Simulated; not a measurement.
This concerns the strain energy of Fe, cell A over cell B. The value is E(A) − E(B), in meV per atom.

A: Fe (bcc, Im-3m), 1 atom in the cell, strained: lattice held at the given values; spin state with PBE: net moment 3.0 μB a cell, k-point mesh 19×19×19 on the run's own vectors.
```
Fe
1.0
    2.90300     0.00000     0.00000
   -0.96767     2.73697     0.00000
   -0.96767    -1.36849     2.37029
Fe
1
Cartesian
  0.00000   0.00000   0.00000
```

B: Fe (bcc, Im-3m), 1 atom in the cell, strained: lattice held at the given values; spin state with PBE: net moment 2.2 μB a cell, k-point mesh 22×22×22 on the run's own vectors.
```yaml
crystal:
  lattice:
    - [2.48203, 0.00000, 0.00000]
    - [-0.82734, 2.34008, 0.00000]
    - [-0.82734, -1.17004, 2.02657]
  atoms:
    - { symbol: Fe, position: [0.00000, 0.00000, 0.00000] }
```

Plane-wave PAW calculations with the program, its default PAW set, cutoff 420 eV, 500 eV for r2SCAN. The structures are at rest with PBE, within the held lattices; other levels are single points on them. Neutral cells; Fermi-Dirac smearing of at most 0.10 eV in the solids, energies taken to zero width. The lattices are those relaxed with PBE or held as stated, so at other levels the solids can be strained, which adds to the spread. A dispersion term (D3(BJ), or D4 for r2SCAN) was computed beside these levels and is taken off wherever the name lacks it. No zero-point or thermal terms. No search over spin orders was made beyond those shown. The state moves with the level: B has a net moment of 2.7 μB with r2SCAN and 2.2 μB with PBE. No phonons were computed, so the higher form may be unstable once its symmetry is let go.

**Question.** What value does r2SCAN give?

**Answer.** 964 meV/atom for A less B, so Fe (bcc, Im-3m) (B) lies lower.

**Question.** List the value at the remaining levels and say how far they part.

**Answer.** 
```tsv
Method	value (meV/atom)	less r2SCAN
PBE	999	35
```

The levels span 35 meV/atom, from r2SCAN (964) to PBE (999).
